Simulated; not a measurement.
Input for rock-salt BaO (1 1 0) on cubic SrTiO3 (1 1 0) (film strained to the substrate, started from cuts of the bulks and a machine-learned relaxation; metallic at this level, with no gap by band count; slabs Sr4Ti4O14 and Ba6O6, which can lie off the formulas):

Input:
```yaml
crystal:
  lattice:
    - [5.567465, 0.0, -0.005909526]
    - [0.0, 3.936793, 0.069303549]
    - [2.759486612, 0.108159333, 24.95909503]
  atoms:
    - { symbol: Sr, position: [0.23100688, 0.020073189, 0.099517686] }
    - { symbol: Ti, position: [0.738950206, 0.529020719, 0.090871973] }
    - { symbol: O, position: [0.500463648, 0.540658067, 0.04610002] }
    - { symbol: O, position: [1.023459823, 0.533300982, 0.047872091] }
    - { symbol: O, position: [0.722237439, 0.028347794, 0.104063456] }
    - { symbol: Sr, position: [0.666123681, 0.014540893, 0.208781035] }
    - { symbol: Ti, position: [0.166327764, 0.512427152, 0.209321884] }
    - { symbol: O, position: [0.918727813, 0.521032216, 0.161361151] }
    - { symbol: O, position: [0.419494268, 0.519788611, 0.156807783] }
    - { symbol: O, position: [0.144742999, 0.011823554, 0.214582761] }
    - { symbol: Sr, position: [0.104230838, -0.003354032, 0.320310847] }
    - { symbol: Ti, position: [0.597764613, 0.495760247, 0.324680638] }
    - { symbol: O, position: [0.378388489, 0.50387439, 0.26828146] }
    - { symbol: O, position: [0.873424756, 0.502470524, 0.276690473] }
    - { symbol: O, position: [0.576597035, -0.005057413, 0.329186077] }
    - { symbol: Sr, position: [0.540648391, -0.022308695, 0.444255125] }
    - { symbol: Ti, position: [1.038090386, 0.479550022, 0.43420923] }
    - { symbol: O, position: [0.751056529, 0.485319289, 0.392181749] }
    - { symbol: O, position: [0.258833523, 0.488166542, 0.375776218] }
    - { symbol: O, position: [0.998633863, -0.021524929, 0.440489009] }
    - { symbol: O, position: [0.253776122, 0.471735617, 0.486588144] }
    - { symbol: O, position: [0.76101247, 0.468492528, 0.507482291] }
    - { symbol: Ba, position: [0.510503591, 0.446606584, 0.626413319] }
    - { symbol: Ba, position: [0.044475995, 0.962155423, 0.549171999] }
    - { symbol: Ba, position: [0.421361486, 0.408061808, 0.790858379] }
    - { symbol: Ba, position: [-0.033692934, 0.914652993, 0.710530244] }
    - { symbol: Ba, position: [0.327968427, 0.435948165, 0.957692595] }
    - { symbol: Ba, position: [0.874274703, 0.912803429, 0.870442839] }
    - { symbol: O, position: [0.550629601, 0.957882195, 0.558787144] }
    - { symbol: O, position: [0.033669795, 0.45756448, 0.632485417] }
    - { symbol: O, position: [0.491557393, 0.933088111, 0.71427166] }
    - { symbol: O, position: [-0.044325413, 0.423281539, 0.782995358] }
    - { symbol: O, position: [0.387688567, 0.913937518, 0.874462093] }
    - { symbol: O, position: [0.84561744, 0.404399567, 0.926690065] }
basis:
  ecutwfc: 420
  ecutrho_ratio: 4
  xc_grid: 2
kpoints:
  mp_grid: { grid: [4, 6, 1] }
hamiltonian:
  xc: pbe
  dispersion: none
  pseudopotentials: { kind: paw }
scf:
  n_extra_bands: 37
  occupations: { method: fermi_dirac, width: 0.05 }
output:
  forces: true
  stress: true
  eigenstates:
    kpoints:
      - [0, 0, 0]
      - [0.5, 0, 0]
      - [0, 0.5, 0]
      - [0.5, 0.5, 0]
    e_range: [-3.5, 3.5]
    localisation: true
relax:
  f_tol: 0.04
  max_steps: 70
  cell: { fix: [a, b, gamma], stress_tol: 0.3 }
```

Calculation: PBE (plane waves to 420 eV, PAW). Scalar-relativistic, without spin–orbit coupling; the runs are not spin-polarised. Its k-point mesh 4×6×1, Fermi–Dirac width 0.05 eV.

Question: What does the end of the output print (band table and long remarks left out, numbers rounded to eight decimals)?

Answer: 
```
SCF converged after 7 iterations
Free energy (F): -71261.885864 eV
Harris-Foulkes:  -71261.885864 eV  (|F-HF|=9.24e-9)
Internal energy: -71261.639566 eV  (E = F + TS)
E sigma→0 (E₀):  -71261.762715 eV
Entropy (-TS):   -0.246298 eV (-7.244 meV/atom)
Fermi energy:    7.691150 eV
--- Per-component energies (eV) ---
  E_band       = -1251.309657
  E_kinetic    = 6587.420437
  E_local      = -39723.636321  (includes V_loc(G=0)·N_el)
  E_nonlocal   = 2122.199326
  E_hartree    = 17685.453465
  E_xc         = -3586.908433
  E_vxc        = -3858.106481  (∫ρ·V_xc dr)
  E_paw        = -49468.200132  (= ΣΔE_a)
  E_vpaw       = -1750.143104  (= ΣTr[D̂ρ^β])
  E_aug_tail   = 0.048372  (compensation charges beyond the density's cutoff)
  E_ewald      = -4878.016281
  E_smearing   = -0.246298  (= −TS)
  E_closure    = 0.000000  (closes the sum)
  Σ components = -71261.885864   (vs F -71261.885864, Δ=0.00e0)
--- Forces (eV/Å), atoms counted from 1 ---
  atom   1  Sr    -0.00272666    -0.00156533    -0.00055712
  atom   2  Ti     0.00155683    -0.00148336     0.00264639
  atom   3  O     -0.00109763    -0.00038519     0.00244847
  atom   4  O     -0.00016169    -0.00046942     0.00110863
  atom   5  O     -0.00456070     0.00010501     0.00321485
  atom   6  Sr    -0.00030835    -0.00018109     0.01010096
  atom   7  Ti     0.00072996     0.00005189     0.01974999
  atom   8  O      0.00505190    -0.00018305    -0.00280516
  atom   9  O     -0.00107851    -0.00005032    -0.01159344
  atom  10  O      0.00197120    -0.00091339     0.00840049
  atom  11  Sr     0.00604322     0.00000405     0.00021907
  atom  12  Ti     0.00465623    -0.00045629     0.00603442
  atom  13  O      0.00097482    -0.00050001    -0.01136366
  atom  14  O     -0.00212130    -0.00029993    -0.00747297
  atom  15  O      0.00644313     0.00123115    -0.03273391
  atom  16  Sr    -0.02711647     0.00064759    -0.00628648
  atom  17  Ti    -0.00620640    -0.00091910    -0.03891241
  atom  18  O      0.02047538    -0.00173873     0.01928675
  atom  19  O     -0.00535286    -0.00090478     0.01313385
  atom  20  O     -0.00431579    -0.00144526    -0.02131277
  atom  21  O      0.01073226     0.00015029     0.01472790
  atom  22  O     -0.01002923    -0.00033324     0.02421455
  atom  23  Ba    -0.00335280    -0.00116131    -0.00178703
  atom  24  Ba     0.01475272     0.00010608     0.00931787
  atom  25  Ba    -0.00228966     0.00196095     0.00110213
  atom  26  Ba     0.00077426    -0.00066272     0.00284298
  atom  27  Ba    -0.00052913     0.00167579     0.00479457
  atom  28  Ba     0.00100066     0.00239837     0.00168684
  atom  29  O     -0.00054284     0.00061506    -0.00547729
  atom  30  O     -0.00042255     0.00091724     0.00198811
  atom  31  O     -0.00193953     0.00076220    -0.00230147
  atom  32  O     -0.00067911     0.00196327    -0.00051630
  atom  33  O     -0.00114693     0.00027597     0.00094498
  atom  34  O      0.00081928     0.00078739    -0.00493900
  max |Σ_I F_I| component: 9.52e-5 eV/Å
--- Stress (GPa, compression-positive) ---
        0.286703       0.000714       0.022194
        0.000714       0.801497      -0.021627
        0.022194      -0.021627      -0.028829
  P = ⅓ Tr σ = 0.3531 GPa (3.531 kbar)
--- Relaxed structure (10 steps of the walk, 9 accepted, 1 SCFs on fresh bases) ---
  F+E_penalty+E_count = -71261.88586427 eV   max|allowed force component| = 3.891e-2 eV/Å   (the final SCF, on the basis selected at the relaxed cell)
  cell:  # Å, volume = 547.4742 Å³
    - [5.56746567, -0.00016267, 0.00523261]
    - [-1.43260665e-6, 3.93713827, 0.04565478]
    - [2.80945468, -0.04210237, 24.97829817]
  atoms:
    - { symbol: Sr, position: [0.22999507, -0.00368869, 0.09909585] }
    - { symbol: Ti, position: [0.73493313, 0.49936959, 0.09081704] }
    - { symbol: O, position: [0.49582303, 0.50339584, 0.04683446] }
    - { symbol: O, position: [1.01705274, 0.50342639, 0.04659353] }
    - { symbol: O, position: [0.72734237, -0.00091826, 0.10449114] }
    - { symbol: Sr, position: [0.67196397, -0.00770070, 0.21006104] }
    - { symbol: Ti, position: [0.17168688, 0.49172528, 0.21056961] }
    - { symbol: O, position: [0.94977813, 0.49584487, 0.15738106] }
    - { symbol: O, position: [0.44568457, 0.49580781, 0.15710604] }
    - { symbol: O, position: [0.16930594, -0.00769701, 0.21181919] }
    - { symbol: Sr, position: [0.11349516, -0.01469324, 0.32532084] }
    - { symbol: Ti, position: [0.61396813, 0.48525671, 0.32661927] }
    - { symbol: O, position: [0.39494422, 0.48903536, 0.26638896] }
    - { symbol: O, position: [0.89532896, 0.48889722, 0.26808566] }
    - { symbol: O, position: [0.61538241, -0.01436751, 0.32148923] }
    - { symbol: Sr, position: [0.56314134, -0.02243349, 0.45254227] }
    - { symbol: Ti, position: [1.06400996, 0.47851133, 0.43911837] }
    - { symbol: O, position: [0.82666157, 0.48218154, 0.37924195] }
    - { symbol: O, position: [0.32832552, 0.48236578, 0.37504235] }
    - { symbol: O, position: [1.06199697, -0.02114934, 0.43272170] }
    - { symbol: O, position: [0.28415044, 0.47531154, 0.48845947] }
    - { symbol: O, position: [0.80182658, 0.47510512, 0.49178522] }
    - { symbol: Ba, position: [0.47165964, 0.46626626, 0.62980626] }
    - { symbol: Ba, position: [0.01106856, 0.97147120, 0.55050378] }
    - { symbol: Ba, position: [0.38776155, 0.45318561, 0.79386303] }
    - { symbol: Ba, position: [-0.06956970, 0.95978097, 0.71029867] }
    - { symbol: Ba, position: [0.30462748, 0.45381374, 0.95531055] }
    - { symbol: Ba, position: [0.84852656, 0.94897962, 0.86992366] }
    - { symbol: O, position: [0.49618347, 0.96981437, 0.57340347] }
    - { symbol: O, position: [-0.03296493, 0.46521375, 0.63660977] }
    - { symbol: O, position: [0.42400440, 0.95756228, 0.72322079] }
    - { symbol: O, position: [-0.10772178, 0.45444734, 0.78518363] }
    - { symbol: O, position: [0.34395892, 0.94712928, 0.87851590] }
    - { symbol: O, position: [0.81938895, 0.44326849, 0.92598845] }
```

Cost: around 40 core-minutes (rough).
